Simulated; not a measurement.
The reference is PtS (space group P4_2/mmc, No. 131; a = 3.475 Å, c = 6.067 Å). Axes: x, y, z lie along a, b, c of the conventional cell.

Computed with PBEsol, no SOC.

The change: the cell is stretched by 2.40 % along x with no lateral relaxation, atoms relaxed at fixed cell.

Problem. Predict the stress tensor and what it implies for the stiffness.

Solution. Stress of the strained cell less that of the base (GPa, compression positive):
```
  -4.82    0.00    0.00
   0.00   -1.44    0.00
   0.00    0.00   -3.03
```

Then −Δσ_ii/ε with ε = 0.0240 gives secant stiffness values (nonlinear terms included at this strain): C11 ≈ 201 GPa, C12 ≈ 60 GPa and C13 ≈ 126 GPa.

As a check, the harmonic strain energy −½ V₀ Δσ:ε is 6.6 meV/atom; the computed energy rise is 6.7 meV/atom.

No phonon test of stability was made.
